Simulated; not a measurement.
A 97-atom cell of Al on the Si site + 1 H in 2H silicon carbide, charge 0, off equilibrium (a step of a relaxation). Calculation: PBE, PAW (plane waves to 420 eV). 2×2×2 shifted k-points, no spin polarisation. The relaxation began from host sites, with small random moves. Other starts of this defect can end lower.

```
97
Lattice="9.277 0.000 0.000 0.000 10.712 0.000 0.000 0.000 10.148" Properties=species:S:1:pos:R:3 pbc="T T T"
Al     0.003     1.786    -0.026
Si     0.004     3.561     2.553
Si     1.542     0.900     2.534
Si     1.630     4.479     0.047
C      0.005     1.807     1.966
C      0.004     3.575     4.459
C      1.559     0.883     4.445
C      1.557     4.464     1.927
Si     0.005     1.767     5.058
Si     0.006     3.519     7.500
Si     1.569     0.870     7.614
Si     1.559     4.460     5.066
C      0.005     1.742     6.969
C      0.004     3.767     9.442
C      1.615     0.864     9.481
C      1.555     4.450     6.974
Si     0.005     7.147     0.008
Si     0.004     8.932     2.530
Si     1.554     6.255     2.542
Si     1.558     9.829    -0.013
C      0.005     7.140     1.909
C      0.005     8.921     4.438
C      1.552     6.246     4.445
C      1.552     9.823     1.902
Si     0.005     7.139     5.074
Si     0.005     8.918     7.611
Si     1.559     6.242     7.609
Si     1.553     9.812     5.071
C      0.006     7.128     6.986
C      0.003     8.923     9.515
C      1.565     6.251     9.528
C      1.553     9.799     6.973
Si     3.098     1.762    -0.007
Si     3.103     3.559     2.542
Si     4.644     0.890     2.533
Si     4.644     4.458     0.003
C      3.099     1.782     1.906
C      3.101     3.563     4.445
C      4.643     0.886     4.440
C      4.644     4.463     1.907
Si     3.100     1.776     5.073
Si     3.101     3.558     7.608
Si     4.644     0.887     7.615
Si     4.644     4.455     5.076
C      3.103     1.781     6.974
C      3.108     3.557     9.519
C      4.642     0.890     9.517
C      4.644     4.457     6.984
Si     3.107     7.150     0.003
Si     3.096     8.933     2.534
Si     4.644     6.249     2.539
Si     4.643     9.821    -0.005
C      3.100     7.143     1.907
C      3.099     8.919     4.442
C      4.644     6.240     4.445
C      4.644     9.818     1.903
Si     3.100     7.137     5.072
Si     3.099     8.917     7.611
Si     4.643     6.239     7.614
Si     4.643     9.815     5.073
C      3.101     7.130     6.980
C      3.102     8.918     9.516
C      4.643     6.240     9.520
C      4.644     9.811     6.979
Si     6.185     1.762    -0.007
Si     6.180     3.558     2.542
Si     7.742     0.901     2.534
Si     7.651     4.481     0.053
C      6.189     1.783     1.904
C      6.186     3.563     4.442
C      7.727     0.884     4.444
C      7.729     4.462     1.927
Si     6.186     1.777     5.071
Si     6.188     3.558     7.608
Si     7.715     0.871     7.610
Si     7.727     4.461     5.065
C      6.186     1.782     6.972
C      6.178     3.557     9.518
C      7.669     0.866     9.478
C      7.732     4.450     6.972
Si     6.178     7.152     0.002
Si     6.189     8.932     2.533
Si     7.733     6.255     2.543
Si     7.730     9.830    -0.014
C      6.189     7.143     1.907
C      6.188     8.920     4.440
C      7.734     6.247     4.445
C      7.736     9.824     1.900
Si     6.186     7.138     5.073
Si     6.188     8.918     7.613
Si     7.729     6.242     7.607
Si     7.733     9.812     5.070
C      6.187     7.131     6.981
C      6.182     8.919     9.516
C      7.720     6.248     9.528
C      7.733     9.801     6.972
H     -0.018     4.761    -1.134
```

### Question
Which atoms (counted from 1) feel the largest forces, and how much energy is released by the end of this relaxation?

### Answer

```csv
atom,Fx,Fy,Fz,size (eV/Å)
C14,0.00,-0.76,0.28,0.81
H97,0.02,0.71,-0.20,0.74
Al1,0.00,-0.12,0.09,0.15
```
Relaxation lowers the energy by 0.017 eV.
